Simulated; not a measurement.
**Step by step: surface energy of the Ru(1 0 -1 0) slab, the mean of its two faces**

We look at the surface energy of the Ru(1 0 -1 0) slab, the mean of its two faces. Reaction: 10 Ru (hcp) → cell A.

A: a slab of Ru (hcp, P6₃/mmc) cut along (1 0 -1 0), 10 atoms, rectangular cell of 2.72 × 4.29 Å (11.7 Å²), symmetry Pmmn, 10.0 Å thick under 16 Å of vacuum, in-plane vectors held at the crystal's; planes from bottom to top: Ru × 10; all atoms within 0.5 Å of the crystal's sites, so no reconstruction; spin state with PBE: run without spin.

The program with PAW potentials; structures come from PBE relaxations, nuclei static, no net charge. The program runs with its default PAW set. Other levels take these structures. The lattices are those relaxed with PBE, so at other levels the solids can be strained, which adds to the spread. A dispersion term (D3(BJ), or D4 for r2SCAN) was computed beside these levels and is taken off wherever the name lacks it.

Total energies of the cells in eV, at zero smearing width. They compare only within one column; the weights balance every element.

```tsv
cell	atoms	weight	PBE	PBE+D3(BJ)
A: Ru(1 0 -1 0) slab	10	+1	-58782.56667	-58787.51856
Ru (hcp)	2	−5	-11757.37614	-11758.60590
```

PBE: (-58782.56667) − 5 × (-11757.37614) = 4.3140 eV; dividing by 2 × 11.688 Å² and converting at 16.022 J/m² per eV/Å² gives 2.96 J/m².

PBE+D3(BJ): (-58787.51856) − 5 × (-11758.60590) = 5.5110 eV; dividing by 2 × 11.688 Å² and converting at 16.022 J/m² per eV/Å² gives 3.78 J/m².
